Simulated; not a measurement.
Base system: MgB2 (space group P6/mmm, No. 191; a = 3.069 Å, c = 3.512 Å; relaxed with 0.1 eV smearing). Axes: x lies along a and z along c of the hexagonal cell.

Level of theory: Kohn–Sham DFT with the r2SCAN functional, run with PAW and 500 eV plane waves, spin-orbit coupling left out.

Modification: every lattice vector is shortened by 1.45 %; the atoms relax in the strained cell.

Task: Predict the stress tensor and what it implies for the stiffness.

Result: Stress of the strained cell less that of the base (GPa, compression positive):
```
    8.4     0.0     0.0
    0.0     8.4     0.0
    0.0     0.0     5.5
```

Then B = −ΔP/(ΔV/V₀) with ΔV/V₀ = -0.0429 gives secant stiffness values (nonlinear terms included at this strain): B (at held cell shape, above the free-shape value) ≈ 174 GPa.

As a check, the harmonic strain energy −½ V₀ Δσ:ε is 9.7 meV/atom; the computed energy rise is 9.2 meV/atom.

Stability against distortions was not tested. All final runs are without spin polarisation.
